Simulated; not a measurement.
Point defects in InCuS2

Start from a 24-atom supercell of InCuS2 in the chalcopyrite structure (space group I-42d, No. 122; a = 5.4832 Å, c = 11.0438 Å) at its relaxed geometry.

One neutral defect a cell, atoms relaxed at fixed cell.

Computed with PBEsol (PAW; 420 eV plane waves; no spin-orbit coupling).

```csv
variant,pressure,largest displacement of a host atom from its site in the perfect cell
perfect supercell,0.0 GPa,–
Cu vacancy,-0.9 GPa,0.08 Å
"In vacancy, symmetric start",-2.0 GPa,0.22 Å
Tl on a In site,0.6 GPa,0.08 Å
S on a In site (antisite),-0.4 GPa,0.35 Å
```

The cell is small, so the values are those of an ordered compound at a high defect concentration; dilute-limit values will differ. The mesh was chosen for an insulator and is coarse for the gapless case. Defects with a symmetric start kept the site's symmetry and may sit on a saddle; the others started slightly shaken. All final runs are without spin polarisation.
